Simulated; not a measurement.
## (Ru,Ti): Ru7Ti

A 32-atom cell of (Ru,Ti) started in the hexagonal close-packed structure, site fractions Ru 0.875, Ti 0.125, short-range order 0.00 among the nearest mixed sites of the first mixed sublattice (0 is random, a negative value favours unlike neighbours), space group P1 at the end.

Level of theory: PBE (plane waves to 420 eV, PAW). No spin–orbit coupling; the runs are not spin-polarised. Its k-point mesh 5×5×5, Fermi–Dirac width 0.05 eV.

* **volume per atom**: 14.03 Å³
* **Ru–Ru bonds (within 1.22 times the sum of covalent radii)**: 2.703 Å on average, from 2.610 to 2.786 (147)
* **Ru–Ti bonds (within 1.22 times the sum of covalent radii)**: 2.805 Å on average, from 2.597 to 3.731 (46)
* **Ti–Ti bonds (within 1.22 times the sum of covalent radii)**: 3.067 Å on average, from 2.816 to 3.765 (4)

The cutoff also lets in some second neighbours of the hexagonal close packing: the longest Ru–Ti and Ti–Ti distances (3.731 and 3.765 Å) are such pairs, not bonds, and they raise these two averages above the nearest-neighbour ones.

```yaml
crystal:
  lattice:
    - [1.36009, -7.07872, -4.32359]
    - [-1.35942, 7.09169, -4.34458]
    - [6.85465, 2.36608, 4.33004]
  atoms:
    - { symbol: Ru, position: [0.54078, 0.37562, 0.16716] }
    - { symbol: Ru, position: [0.29165, 0.50088, 0.03988] }
    - { symbol: Ru, position: [0.78747, 0.99689, 0.04319] }
    - { symbol: Ru, position: [0.29053, 0.99816, 0.53779] }
    - { symbol: Ru, position: [0.53782, 0.62084, 0.41716] }
    - { symbol: Ru, position: [0.04496, 0.12858, 0.41646] }
    - { symbol: Ru, position: [0.28714, 0.74862, 0.29305] }
    - { symbol: Ru, position: [0.79519, 0.25545, 0.29132] }
    - { symbol: Ru, position: [0.04358, 0.87755, 0.16664] }
    - { symbol: Ti, position: [0.54816, 0.13516, 0.90840] }
    - { symbol: Ru, position: [0.28839, 0.25054, 0.78603] }
    - { symbol: Ru, position: [0.53789, 0.86649, 0.66507] }
    - { symbol: Ru, position: [0.04871, 0.38114, 0.66884] }
    - { symbol: Ru, position: [0.79042, 0.49858, 0.53924] }
    - { symbol: Ru, position: [0.03511, 0.61811, 0.91425] }
    - { symbol: Ru, position: [0.78690, 0.74592, 0.78787] }
    - { symbol: Ru, position: [0.45679, 0.12648, 0.33335] }
    - { symbol: Ru, position: [0.21080, 0.25092, 0.21164] }
    - { symbol: Ru, position: [0.71150, 0.74868, 0.21080] }
    - { symbol: Ru, position: [0.20514, 0.74769, 0.70599] }
    - { symbol: Ru, position: [0.46093, 0.37345, 0.58623] }
    - { symbol: Ru, position: [0.96112, 0.87266, 0.58337] }
    - { symbol: Ru, position: [0.20890, 0.49853, 0.45765] }
    - { symbol: Ti, position: [0.70911, 0.00320, 0.46297] }
    - { symbol: Ru, position: [0.95428, 0.62458, 0.33288] }
    - { symbol: Ti, position: [0.44598, 0.86636, 0.07500] }
    - { symbol: Ru, position: [0.20905, 0.99930, 0.96181] }
    - { symbol: Ru, position: [0.45799, 0.62326, 0.83082] }
    - { symbol: Ti, position: [0.96883, 0.12720, 0.85240] }
    - { symbol: Ru, position: [0.71137, 0.25417, 0.70713] }
    - { symbol: Ru, position: [0.96302, 0.38093, 0.08419] }
    - { symbol: Ru, position: [0.71047, 0.50406, 0.96145] }
```
